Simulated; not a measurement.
Si on the Zn site in zinc-blende ZnS: one set of geometries, relaxed with PBE, evaluated (PAW, plane waves to 420 eV, 500 eV under r2SCAN) with PBE, r2SCAN.

Set-up: 64-site cell; 2×2×2 shifted k-points; start: the Zn site; charged states image-corrected; energies good to tenths of an eV.

```tsv
quantity	PBE	r2SCAN
host gap (eV)	2.01	___
ε(+2/+1) above the VBM (eV), not thermodynamic with PBE	1.75	___
ε(+1/0) above the VBM (eV), not thermodynamic with PBE	1.57	___
largest moment on one atom at charge +1 (μB)	0.20	___
neutral formation energy against silicon, hcp Zn (eV)	2.98	___
```

Q: Given the lower rungs, what does r2SCAN give?

A: 
- host gap (eV), r2SCAN: 2.56
- ε(+2/+1) above the VBM (eV), not thermodynamic with PBE, r2SCAN: 2.07
- ε(+1/0) above the VBM (eV), not thermodynamic with PBE, r2SCAN: 1.85
- largest moment on one atom at charge +1 (μB), r2SCAN: 0.23
- neutral formation energy against silicon, hcp Zn (eV), r2SCAN: 3.47

The program is a quantum-chemistry and plane-wave code.
